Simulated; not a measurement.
The parent structure is Os in the hcp (Mg type) structure (space group P6_3/mmc, No. 194; a = 2.7290 Å, c = 4.3091 Å; relaxed with 0.1 eV smearing). Axes: x lies along a and z along c of the hexagonal cell.

Computed with PBEsol, no spin-orbit coupling.

Strains are applied to the cell and any free atomic positions relax; under biaxial strain the out-of-plane vector relaxes too.

One change was made to it. Results:

The pressure (mean of the normal stresses, compression positive) goes from zero to 21.6 GPa; the shortest interatomic distance shrinks by 0.022 Å, from 2.669 Å to 2.647 Å.

**Question.** Which of these changes matches the shifts?
A. biaxial strain −3.00 %, plane normal [001], relaxed out of plane
B. biaxial strain −1.00 %, plane normal [001], relaxed out of plane
C. biaxial strain +2.50 %, plane normal [001], relaxed out of plane
D. biaxial strain −2.50 %, plane normal [001], relaxed out of plane

**Answer.** A, biaxial strain −3.00 %, plane normal [001], relaxed out of plane. For comparison, the pressure in the other runs: biaxial strain +2.50 %, plane normal [001], relaxed out of plane gives -12.8 GPa; biaxial strain −1.00 %, plane normal [001], relaxed out of plane gives 6.4 GPa; biaxial strain −2.50 %, plane normal [001], relaxed out of plane gives 17.5 GPa.

Whether these cells are dynamically stable was not tested. All final runs are without spin polarisation.
